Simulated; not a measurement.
Start of a relaxation of rock-salt TiN (0 0 1) on Ge0.875Sn0.125, ordered (0 0 1) (film strained to the substrate, started from cuts of the bulks and a machine-learned relaxation), prepared with a machine-learned potential:

```yaml
crystal:
  lattice:
    - [5.88252, 0.00000, -0.00283]
    - [0.00000, 5.88252, 0.00133]
    - [-0.99371, 2.45730, 27.66874]
  atoms:
    - { symbol: Sn, position: [0.39619, 0.86924, 0.05522] }
    - { symbol: Ge, position: [0.07075, 0.53590, 0.05299] }
    - { symbol: Sn, position: [0.53312, 0.88411, 0.26006] }
    - { symbol: Ge, position: [0.05049, 0.39989, 0.26144] }
    - { symbol: Ge, position: [0.76753, 0.68861, 0.10227] }
    - { symbol: Ge, position: [0.24606, 0.20769, 0.10463] }
    - { symbol: Ge, position: [0.99957, 0.93514, 0.15437] }
    - { symbol: Ge, position: [0.52674, 0.41936, 0.15455] }
    - { symbol: Ge, position: [0.26485, 0.65177, 0.20145] }
    - { symbol: Ge, position: [0.79548, 0.17756, 0.20780] }
    - { symbol: Sn, position: [0.55473, 0.78313, 0.47280] }
    - { symbol: Ge, position: [0.09979, 0.31130, 0.47214] }
    - { symbol: Ge, position: [0.80857, 0.60326, 0.31680] }
    - { symbol: Ge, position: [0.28654, 0.12595, 0.31685] }
    - { symbol: Ge, position: [0.04410, 0.85423, 0.36681] }
    - { symbol: Ge, position: [0.56715, 0.33169, 0.36698] }
    - { symbol: Ge, position: [0.30222, 0.56340, 0.41139] }
    - { symbol: Ge, position: [0.82720, 0.08154, 0.42181] }
    - { symbol: N, position: [0.77585, 0.90170, 0.64051] }
    - { symbol: N, position: [0.27694, 0.90286, 0.63971] }
    - { symbol: N, position: [0.77645, 0.40340, 0.63979] }
    - { symbol: N, position: [0.27668, 0.40295, 0.64000] }
    - { symbol: N, position: [0.01477, 0.68620, 0.56422] }
    - { symbol: N, position: [0.51370, 0.68538, 0.56320] }
    - { symbol: N, position: [0.01205, 0.18257, 0.56574] }
    - { symbol: N, position: [0.51526, 0.18595, 0.56429] }
    - { symbol: N, position: [0.80278, 0.83637, 0.79777] }
    - { symbol: N, position: [0.30291, 0.83636, 0.79747] }
    - { symbol: N, position: [0.80288, 0.33633, 0.79776] }
    - { symbol: N, position: [0.30286, 0.33647, 0.79773] }
    - { symbol: N, position: [0.04019, 0.61915, 0.71968] }
    - { symbol: N, position: [0.53972, 0.61897, 0.71935] }
    - { symbol: N, position: [0.03996, 0.11904, 0.71992] }
    - { symbol: N, position: [0.54006, 0.11946, 0.71964] }
    - { symbol: N, position: [0.82687, 0.77235, 0.95306] }
    - { symbol: N, position: [0.32821, 0.77161, 0.95202] }
    - { symbol: N, position: [0.82733, 0.27028, 0.95365] }
    - { symbol: N, position: [0.32806, 0.27241, 0.95321] }
    - { symbol: N, position: [0.06519, 0.55305, 0.87736] }
    - { symbol: N, position: [0.56571, 0.55278, 0.87731] }
    - { symbol: N, position: [0.06534, 0.05300, 0.87743] }
    - { symbol: N, position: [0.56549, 0.05337, 0.87718] }
    - { symbol: Ti, position: [0.02763, 0.65180, 0.64121] }
    - { symbol: Ti, position: [0.52557, 0.65142, 0.64091] }
    - { symbol: Ti, position: [0.02731, 0.15241, 0.64186] }
    - { symbol: Ti, position: [0.52621, 0.15303, 0.64121] }
    - { symbol: Ti, position: [0.76407, 0.93448, 0.56525] }
    - { symbol: Ti, position: [0.26185, 0.93903, 0.56195] }
    - { symbol: Ti, position: [0.76626, 0.43425, 0.56226] }
    - { symbol: Ti, position: [0.26281, 0.43551, 0.56180] }
    - { symbol: Ti, position: [0.05278, 0.58626, 0.79794] }
    - { symbol: Ti, position: [0.55296, 0.58621, 0.79780] }
    - { symbol: Ti, position: [0.05290, 0.08627, 0.79795] }
    - { symbol: Ti, position: [0.55289, 0.08637, 0.79790] }
    - { symbol: Ti, position: [0.78969, 0.86895, 0.71952] }
    - { symbol: Ti, position: [0.29019, 0.86929, 0.71933] }
    - { symbol: Ti, position: [0.78995, 0.36950, 0.71944] }
    - { symbol: Ti, position: [0.28994, 0.36919, 0.71951] }
    - { symbol: Ti, position: [0.07737, 0.51976, 0.95715] }
    - { symbol: Ti, position: [0.57762, 0.52140, 0.95318] }
    - { symbol: Ti, position: [0.07830, 0.02159, 0.95361] }
    - { symbol: Ti, position: [0.57891, 0.02159, 0.95357] }
    - { symbol: Ti, position: [0.81593, 0.80310, 0.87606] }
    - { symbol: Ti, position: [0.31452, 0.80328, 0.87576] }
    - { symbol: Ti, position: [0.81629, 0.30397, 0.87619] }
    - { symbol: Ti, position: [0.31433, 0.30397, 0.87612] }
```

Level of theory: PBE (plane waves to 420 eV, PAW). Spin–orbit coupling is left out; the runs are not spin-polarised. Its k-point mesh 5×5×1, Fermi–Dirac width 0.05 eV.

Held fixed: cell quantities a, b, gamma; free forces relaxed under 0.04 eV/Å.

**Question.** What does it relax into, and how much energy is released?

**Answer.** The energy falls by 1.643 eV, and the end has space group P1.

```yaml
crystal:
  lattice:
    - [5.88231, -0.00036, -0.04871]
    - [-0.00041, 5.88178, -0.09282]
    - [-1.20951, 2.01420, 27.93240]
  atoms:
    - { symbol: Sn, position: [0.48869, 0.91113, 0.05188] }
    - { symbol: Ge, position: [0.14897, 0.56908, 0.05092] }
    - { symbol: Sn, position: [0.62368, 0.95220, 0.25936] }
    - { symbol: Ge, position: [0.14432, 0.45220, 0.25940] }
    - { symbol: Ge, position: [0.85640, 0.73504, 0.10252] }
    - { symbol: Ge, position: [0.34005, 0.25119, 0.10333] }
    - { symbol: Ge, position: [0.09809, 0.98779, 0.15409] }
    - { symbol: Ge, position: [0.62099, 0.47040, 0.15411] }
    - { symbol: Ge, position: [0.36171, 0.70673, 0.20206] }
    - { symbol: Ge, position: [0.88273, 0.22425, 0.20801] }
    - { symbol: Sn, position: [0.59261, 0.99360, 0.46683] }
    - { symbol: Ge, position: [0.25346, 0.33578, 0.46782] }
    - { symbol: Ge, position: [0.90824, 0.68083, 0.31073] }
    - { symbol: Ge, position: [0.39054, 0.19821, 0.31669] }
    - { symbol: Ge, position: [0.15081, 0.91644, 0.36463] }
    - { symbol: Ge, position: [0.67381, 0.43392, 0.36467] }
    - { symbol: Ge, position: [0.41826, 0.65403, 0.41540] }
    - { symbol: Ge, position: [0.93560, 0.17013, 0.41626] }
    - { symbol: N, position: [0.73138, 0.85820, 0.64355] }
    - { symbol: N, position: [0.23105, 0.85817, 0.64329] }
    - { symbol: N, position: [0.73145, 0.35850, 0.64341] }
    - { symbol: N, position: [0.23120, 0.35836, 0.64354] }
    - { symbol: N, position: [0.96224, 0.62914, 0.56638] }
    - { symbol: N, position: [0.46260, 0.62807, 0.56710] }
    - { symbol: N, position: [0.96277, 0.12855, 0.56706] }
    - { symbol: N, position: [0.46257, 0.12871, 0.56968] }
    - { symbol: N, position: [0.76892, 0.81748, 0.79715] }
    - { symbol: N, position: [0.26864, 0.81757, 0.79668] }
    - { symbol: N, position: [0.76881, 0.31766, 0.79684] }
    - { symbol: N, position: [0.26872, 0.31768, 0.79718] }
    - { symbol: N, position: [0.00020, 0.58763, 0.72138] }
    - { symbol: N, position: [0.50033, 0.58752, 0.72186] }
    - { symbol: N, position: [0.00044, 0.08755, 0.72188] }
    - { symbol: N, position: [0.50031, 0.08776, 0.72157] }
    - { symbol: N, position: [0.80713, 0.77671, 0.95119] }
    - { symbol: N, position: [0.30564, 0.77635, 0.94931] }
    - { symbol: N, position: [0.80692, 0.27609, 0.95272] }
    - { symbol: N, position: [0.30676, 0.27716, 0.95114] }
    - { symbol: N, position: [0.03785, 0.54686, 0.87503] }
    - { symbol: N, position: [0.53829, 0.54675, 0.87524] }
    - { symbol: N, position: [0.03797, 0.04703, 0.87527] }
    - { symbol: N, position: [0.53820, 0.04697, 0.87514] }
    - { symbol: Ti, position: [0.98203, 0.60747, 0.64529] }
    - { symbol: Ti, position: [0.48118, 0.60752, 0.64458] }
    - { symbol: Ti, position: [0.98201, 0.10833, 0.64459] }
    - { symbol: Ti, position: [0.48137, 0.10838, 0.64488] }
    - { symbol: Ti, position: [0.71325, 0.87799, 0.56850] }
    - { symbol: Ti, position: [0.21396, 0.87787, 0.57105] }
    - { symbol: Ti, position: [0.71341, 0.37723, 0.57113] }
    - { symbol: Ti, position: [0.21292, 0.37833, 0.56670] }
    - { symbol: Ti, position: [0.01876, 0.56728, 0.79778] }
    - { symbol: Ti, position: [0.51943, 0.56703, 0.79887] }
    - { symbol: Ti, position: [0.01920, 0.06733, 0.79888] }
    - { symbol: Ti, position: [0.51892, 0.06725, 0.79802] }
    - { symbol: Ti, position: [0.74986, 0.83806, 0.72058] }
    - { symbol: Ti, position: [0.24981, 0.83797, 0.71987] }
    - { symbol: Ti, position: [0.75015, 0.33810, 0.72004] }
    - { symbol: Ti, position: [0.24991, 0.33791, 0.72055] }
    - { symbol: Ti, position: [0.05744, 0.52695, 0.95198] }
    - { symbol: Ti, position: [0.55577, 0.52792, 0.94744] }
    - { symbol: Ti, position: [0.05604, 0.02752, 0.94750] }
    - { symbol: Ti, position: [0.55672, 0.02724, 0.95015] }
    - { symbol: Ti, position: [0.78828, 0.79696, 0.87373] }
    - { symbol: Ti, position: [0.28747, 0.79704, 0.87401] }
    - { symbol: Ti, position: [0.78802, 0.29749, 0.87369] }
    - { symbol: Ti, position: [0.28736, 0.29778, 0.87376] }
```
